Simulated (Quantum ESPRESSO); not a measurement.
## Convergence series on Cu (Fm-3m, 1 atom in the cell)

```cif
data_Cu
_chemical_formula_sum 'Cu1'
_space_group_name_H-M_alt 'P 1'
_space_group_IT_number 1
_cell_length_a 2.52963
_cell_length_b 2.52963
_cell_length_c 2.52963
_cell_angle_alpha 60.000
_cell_angle_beta 60.000
_cell_angle_gamma 60.000
loop_
_space_group_symop_operation_xyz
  'x, y, z'
loop_
_atom_site_label
_atom_site_type_symbol
_atom_site_fract_x
_atom_site_fract_y
_atom_site_fract_z
_atom_site_occupancy
Cu1 Cu 0.00000 0.00000 0.00000 1
```

Method of the run: PBE, SSSP 1.1.2 precision (PBE) pseudopotentials (plane waves; Quantum ESPRESSO).

The starting cell comes from a database of computed structures (which also holds hypothetical and non-ambient phases and stackings), without a prior relaxation at this level. Spin polarisation is off. In the base run, with a pressure of about 4 GPa the cell is away from its equilibrium volume at this level.

Held fixed: ecutwfc = 75 Ry; occupations = smearing; smearing = fermi-dirac; degauss = 0.0073499 Ry; potentials = {Cu: Cu_ONCV_PBE-1.0.oncvpsp.upf}; K_POINTS = automatic 16 16 16 0 0 0.

ΔF is the free energy per atom less that of the last row (1e-13 Ry).

| conv_thr | ΔF (meV/atom) | pressure (GPa) | iterations |
|---|---|---|---|
| 0.0001 Ry | 0.70 | -1.63 | 3 |
| 1e-05 Ry | 0.05 | 9.12 | 5 |
| 1e-07 Ry | 0.00 | 3.90 | 7 |
| 1e-09 Ry | 0.00 | 4.29 | 8 |
| 1e-10 Ry | 0.00 | 4.29 | 8 |
| 1e-11 Ry | 0.00 | 4.29 | 8 |
| 1e-13 Ry | 0.00 | 4.29 | 13 |

Energy within 0.5 meV/atom of the last row: from conv_thr = 1e-05 Ry on; the one before it is off by 0.70 meV/atom.

Pressure within 0.1 GPa of the last row: from conv_thr = 1e-09 Ry on; the one before it is off by 0.39 GPa. The value it settles on is 4.29 GPa at this level of theory and with the other settings as held.

Left out of this page: 1 run of the series outside the window shown, repeating another row's setting, or not comparable.
